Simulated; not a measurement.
Cell and atoms of amorphous Si₂₄O₅₃P₂:

```yaml
crystal:
  lattice:
    - [10.59258, 0.00000, 0.00000]
    - [0.00000, 10.59258, 0.00000]
    - [0.00000, 0.00000, 10.59258]
  atoms:
    - { symbol: Si, position: [0.60553, 0.92360, 0.81059] }
    - { symbol: Si, position: [0.11639, 0.18430, 0.48650] }
    - { symbol: Si, position: [0.57245, 0.55747, 0.42362] }
    - { symbol: Si, position: [0.86353, 0.85530, 0.70114] }
    - { symbol: Si, position: [0.86632, 0.21799, 0.86664] }
    - { symbol: Si, position: [0.72722, 0.02617, 0.04486] }
    - { symbol: Si, position: [0.18570, 0.49707, 0.90586] }
    - { symbol: Si, position: [0.89888, 0.81274, 0.17174] }
    - { symbol: Si, position: [0.10447, 0.92653, 0.34535] }
    - { symbol: Si, position: [0.66430, 0.67336, 0.67948] }
    - { symbol: Si, position: [0.80710, 0.56103, 0.26603] }
    - { symbol: Si, position: [0.01132, 0.45677, 0.41101] }
    - { symbol: Si, position: [0.31279, 0.00416, 0.77169] }
    - { symbol: Si, position: [0.37216, 0.09570, 0.50581] }
    - { symbol: Si, position: [0.41044, 0.45107, 0.09899] }
    - { symbol: Si, position: [0.15095, 0.76642, 0.76545] }
    - { symbol: Si, position: [0.58270, 0.26249, 0.47009] }
    - { symbol: Si, position: [0.14369, 0.23802, 0.78089] }
    - { symbol: Si, position: [0.94314, 0.57589, 0.02394] }
    - { symbol: Si, position: [0.15374, 0.66718, 0.50353] }
    - { symbol: Si, position: [0.42305, 0.69120, 0.21378] }
    - { symbol: Si, position: [0.23408, 0.53988, 0.28603] }
    - { symbol: Si, position: [0.53405, 0.19817, 0.17761] }
    - { symbol: Si, position: [0.38509, 0.97171, 0.25778] }
    - { symbol: O, position: [0.22130, 0.88963, 0.82084] }
    - { symbol: O, position: [0.25658, 0.57343, 0.43557] }
    - { symbol: O, position: [0.10339, 0.19545, 0.63904] }
    - { symbol: O, position: [0.47677, 0.19608, 0.55822] }
    - { symbol: O, position: [0.06834, 0.48711, 0.00797] }
    - { symbol: O, position: [0.46287, 0.64247, 0.35502] }
    - { symbol: O, position: [0.00753, 0.81954, 0.73547] }
    - { symbol: O, position: [0.89423, 0.43559, 0.68589] }
    - { symbol: O, position: [0.41885, 0.09474, 0.17072] }
    - { symbol: O, position: [0.66026, 0.54499, 0.29827] }
    - { symbol: O, position: [0.68425, 0.53709, 0.75984] }
    - { symbol: O, position: [0.45041, 0.84226, 0.20034] }
    - { symbol: O, position: [0.50103, 0.32511, 0.09288] }
    - { symbol: O, position: [0.57267, 0.41459, 0.48889] }
    - { symbol: O, position: [0.66457, 0.12810, 0.14158] }
    - { symbol: O, position: [0.96538, 0.72431, 0.06148] }
    - { symbol: O, position: [0.11592, 0.79557, 0.42605] }
    - { symbol: O, position: [0.58258, 0.77336, 0.76211] }
    - { symbol: O, position: [0.16880, 0.64352, 0.85774] }
    - { symbol: O, position: [0.32583, 0.42940, 0.22908] }
    - { symbol: O, position: [0.04416, 0.30921, 0.43473] }
    - { symbol: O, position: [0.43608, 0.00008, 0.40194] }
    - { symbol: O, position: [0.03531, 0.56816, 0.51687] }
    - { symbol: O, position: [0.87387, 0.57952, 0.88389] }
    - { symbol: O, position: [0.23344, 0.95536, 0.26721] }
    - { symbol: O, position: [0.79178, 0.90695, 0.11671] }
    - { symbol: O, position: [0.99790, 0.90644, 0.23856] }
    - { symbol: O, position: [0.79139, 0.35602, 0.88691] }
    - { symbol: O, position: [0.01793, 0.22239, 0.86934] }
    - { symbol: O, position: [0.26420, 0.18689, 0.44210] }
    - { symbol: O, position: [0.31879, 0.46549, 0.97648] }
    - { symbol: O, position: [0.59723, 0.64361, 0.54667] }
    - { symbol: O, position: [0.48250, 0.59054, 0.10988] }
    - { symbol: O, position: [0.25627, 0.14066, 0.82547] }
    - { symbol: O, position: [0.45192, 0.96770, 0.81091] }
    - { symbol: O, position: [0.84637, 0.98052, 0.59268] }
    - { symbol: O, position: [0.81743, 0.17524, 0.72443] }
    - { symbol: O, position: [0.84494, 0.51275, 0.12448] }
    - { symbol: O, position: [0.21304, 0.71585, 0.63463] }
    - { symbol: O, position: [0.06259, 0.04895, 0.43229] }
    - { symbol: O, position: [0.71600, 0.17828, 0.51535] }
    - { symbol: O, position: [0.18050, 0.38837, 0.79487] }
    - { symbol: O, position: [0.82876, 0.11594, 0.97078] }
    - { symbol: O, position: [0.80157, 0.73059, 0.63672] }
    - { symbol: O, position: [0.61478, 0.97246, 0.95864] }
    - { symbol: O, position: [0.86467, 0.46703, 0.37269] }
    - { symbol: O, position: [0.62937, 0.03039, 0.68255] }
    - { symbol: O, position: [0.56037, 0.24012, 0.32271] }
    - { symbol: O, position: [0.30739, 0.01234, 0.61604] }
    - { symbol: O, position: [0.84262, 0.71176, 0.27553] }
    - { symbol: O, position: [0.77662, 0.90149, 0.81578] }
    - { symbol: O, position: [0.26798, 0.66837, 0.20540] }
    - { symbol: O, position: [0.08662, 0.49884, 0.27958] }
    - { symbol: P, position: [0.81643, 0.47449, 0.79411] }
    - { symbol: P, position: [0.75063, 0.08848, 0.62872] }
```

Methods: PBE, scalar-relativistic without spin-orbit coupling; r2SCAN, scalar-relativistic without spin-orbit coupling; HSE06, scalar-relativistic without spin-orbit coupling. Neutral PBE cell, which sets geometry, pressure and energy: sampling: a 2×2×2 Γ-centred mesh; Fermi-Dirac width 0.02 eV; no spin polarisation. Exact exchange is cut at the faces of this 11 Å cell, which leaves hybrid gaps a finite-size error.

The cell was made by melting and quenching with the CHGNet potential and then relaxed with DFT. O atoms were pushed apart under 1.9 Å during the dynamics, to hinder bonds among them. The hot cell started wider than the set density and was brought back towards it in steps. It is the lowest in DFT energy of 2 quenches. It is a model cell: composition and starting density were chosen by hand, and all elements were melted together. No dispersion term was used. Its density started from a set value of 2.21 and ended at 2.21 g/cm³. The simulated quench (nominally 320 K/ps over its main leg) is rapid and tends to freeze in more defects than a deposited or slowly cooled glass has. Values belong to this one cell and scatter from quench to quench. The volume was held where the preparation left it.

### Question
Give the pressure, the energy against reference phases and the spacing of the highest filled and lowest empty levels.

### Answer

- Pressure on a 2×2×2 Γ-centred mesh: 3.3 kbar
- Largest force and stress component on that mesh (the relaxation ran on the zone centre alone): 0.03 eV/Å and 4.3 GPa
- Energy relative to alpha cristobalite + P2O5 (Fdd2) (lowest mix at this level among the phases computed, not always the ambient ones): 0.095 eV/atom
- Level gap on a 2×2×2 Γ-centred mesh (PBE): 4.73 eV
- Level gap at the zone centre (PBE): 4.73 eV
- Level gap at the zone centre (r2SCAN): 5.42 eV
- Level gap at the zone centre (HSE06): 6.56 eV
- Distance between the nearest levels spread over more than a fifth of the atoms or a third of the atoms of their main element (six at least) (PBE, zone centre): 5.34 eV

### Question
At PBE and the zone centre, how localised are the states just below and above the Fermi level (participation number: the atoms over which a state spreads)?

### Answer
The highest filled state is spread over 4.4 atoms' worth, largest on O59, with weights by element (charge in smoothed Voronoi cells) O 0.94, Si 0.05, P 0.00. The lowest empty state is spread over 57.2 atoms' worth, largest on Si17, with weights by element (charge in smoothed Voronoi cells) O 0.68, Si 0.28, P 0.05.

At PBE the levels at the filled edge of the gap are localised (band-tail or defect states), and the nearest spread-out levels lie 5.3 eV apart at the zone centre.

Cut-offs for bonds: Si-Si 2.60 Å, Si-O 1.96 Å, Si-P 2.55 Å, O-O 1.58 Å, O-P 2.08 Å, P-P 2.50 Å. Two cations that share two anions don't count as bonded, nor two that share one unless they lie closer than Si-Si 2.38 Å, Si-P 2.33 Å, P-P 2.29 Å.

Added carriers, by PBE, scalar-relativistic without spin-orbit coupling on the zone centre alone. Charged cells keep the cell fixed and stand in a uniform background, with no image correction, at a width of 0.01 eV; where the count is odd the moment is locked at 1 μB, unless the neutral cell bore moments. Each starts from the undistorted neutral geometry alone. PBE's self-interaction favours spread-out carriers, so it can miss traps that a hybrid finds.

### Question
What happens at PBE when the cell takes an extra electron and the atoms relax?

### Answer
Relaxation lowers the charged cell by 1.14 eV. The largest moves are O38 0.97 Å, O65 0.93 Å, O60 0.68 Å, O31 0.59 Å. The level that holds the added charge spreads over 2.8 atoms' worth, most on Si17 (weight 0.57): a localised (trapped) carrier, which neighbours of that atom can share. Bonds broken: Si17-O65. Made neutral again at that geometry, the cell lies +2.56 eV from the neutral start (a closed shell was imposed there, with levels 0.22 eV apart, so this is an upper bound).

### Question
What happens at PBE when the cell takes a hole and the atoms relax?

### Answer
Relaxation lowers the charged cell by 0.18 eV. The largest moves are O47 0.16 Å, O69 0.15 Å, O59 0.13 Å, O70 0.11 Å. The level that was emptied spreads over 10.1 atoms' worth, most on O59 (weight 0.20): a partly localised carrier. No bond crosses its cut-off with a change of over 0.15 Å. Made neutral again at that geometry, the cell lies +0.26 eV from the neutral start.

A PBE run started with 1 μB on atoms that lack a bond or may hold spare charge lost its moments; other starts weren't tried.
